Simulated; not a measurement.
# A computed series for KTaO3: response to strain

Base system: KTaO3 in the cubic perovskite structure (space group Pm-3m, No. 221; a = 3.990 Å). Axes: x, y, z lie along the cube axes.

Strains are applied to the cell and any free atomic positions relax; under stress the whole cell relaxes.

Method: DFT with r2SCAN, PAW potentials and a 500 eV plane-wave cutoff, no spin-orbit coupling.

```csv
change,gap character,band gap,shortest interatomic distance,smallest direct gap
base,"indirect, R → Γ",2.63 eV,1.995 Å,3.27 eV
isotropic strain +0.52 %,"indirect, R → Γ",2.59 eV,2.005 Å,3.23 eV
tensor shear ε_yz = −1.98 %,"indirect, T → Γ",2.54 eV,1.995 Å,3.09 eV
"uniaxial stress, 8 GPa tension along x","indirect, A → Γ",2.56 eV,1.989 Å,3.20 eV
```

With Ta present, leaving out spin-orbit coupling can change the band edges. Symmetry held all atoms at their centrosymmetric sites, so polar off-centring, which tension favours in this incipient ferroelectric and which would change the gaps, was not tested. Labels are those of the standard path for the cell's own space group.
